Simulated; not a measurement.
**Effect of biaxial strain −3.00 %, plane normal [001], relaxed out of plane on BAs**

Start from BAs in the zinc blende structure (space group F-43m, No. 216; a = 4.768 Å). Axes: x, y, z lie along the cube axes.

One thing is altered: compressive biaxial strain of 3.00 % in the plane normal to [001], as in epitaxy on a mismatched substrate; the out-of-plane cell vector and the atoms relax.

Computed with PBEsol (PAW; 420 eV plane waves; no spin-orbit coupling). Settings: 12×12×12 k-points, 0.05 eV Fermi–Dirac smearing.

The volume per atom decreases by 0.604 Å³, from 13.55 Å³ to 12.94 Å³ and the shortest interatomic distance falls by 0.0302 Å (2.065 Å → 2.034 Å). The energy goes up by 25 meV/atom and the pressure (mean of the normal stresses, compression positive) goes from zero to 7.00 GPa. The band gap decreases by 0.40 eV to 0.68 eV and the gap character is indirect, Γ → k = (0.417, 0.417, 0) in the run's primitive reciprocal basis. The electron mass stays 1.1 mₑ along k, 0.21 mₑ across (off the special points) and the valence-band top at Γ (three highest levels, from the VBM) changes from 0.00, 0.00, 0.00 eV to 0.00, 0.00, -0.48 eV. The valley order (the lowest conduction-band minima on the path, energy above the VBM, named in the base's zone) becomes a point along [010], about 1.0 Å⁻¹ from Γ 0.68 eV; a point along [001], about 1.0 Å⁻¹ from Γ 1.30 eV (base: a point along ⟨100⟩, about 1.1 Å⁻¹ from Γ 1.08 eV) and the out-of-plane strain comes out as +1.54 %. The ratio −ε⊥/ε∥ comes out as 0.51 and the mean in-plane stress (compression positive) amounts to +10.5 GPa.

Effective masses come from finite differences of ±0.01 Å⁻¹. Along k means along the line from Γ to the band edge. Whether these cells are dynamically stable was not tested. k-point labels follow each cell's own Brillouin zone.
